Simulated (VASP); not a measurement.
**CdTe: stress against strain**

CdTe (zinc blende, F-43m, 34.080 Å³/atom and stress up to 0.24 GPa in the relaxed cell, cube axes along x, y and z) under an equal strain ε along x and y, with z held. PBEsol in VASP (plane waves, PAW), 480 eV, 8×8×8 Γ-centred mesh, Gaussian smearing 0.05 eV; ions are relaxed, or left where forces stay under 0.02 eV/Å, within the symmetry of each cell. Stress is positive for a compressed cell.

Here s stands for strain and y for stress xx.

| strain (%) | stress xx (GPa) |
|---|---|
| -3.00 | ? |
| -1.50 | 1.70 |
| -1.00 | 1.19 |
| -0.50 | 0.71 |
| 0.00 | 0.24 |
| 0.50 | -0.20 |
| 1.00 | -0.62 |
| 1.50 | -1.02 |

Question: Fit y against s with a straight line, and predict the withheld value at s = -3.00.

Answer: Means: s 0, y 0.286. About the means, the sum of products is -6.3450 and the sum of squares of s is 7.0000; the slope is their ratio. Least squares gives y = 0.286 - 0.9064·s. Residuals (row less fit): 0.054, -0.002, -0.029, -0.046, -0.033, 0.000, 0.054; standard error 0.044 (degrees of freedom: 5). The slope gives the elastic constants C11 + C12 = 91 ± 2 GPa (± standard error of the fit, which holds the terms cut off). At the withheld row, y = 0.286 - 0.9064 × (-3.0) = 3.005 GPa. The calculation gives 3.37 GPa, 0.365 GPa above the prediction (8.3 % of the range of y in the table). The row lies outside the fitted rows, so this is an extrapolation. From the scatter of the fitted rows alone, a prediction at this place has a standard error of 0.069 GPa, so the miss is 5.3 times that.

A polynomial of degree 2 through the 12 other runs of the series gives 3.35 there, so most of the miss is curvature that the fit leaves out. Spin-orbit coupling is left out, which can shift these values for the heavy elements here. Rows are the converged runs of the series near zero and its far end, less any whose ions stayed unrelaxed beside relaxed ones; series whose fitted rows scatter by over a few per cent of the range, as at a crossing or softening among them, aren't shown in this form. Most that stay on the fit to the last digits aren't either.
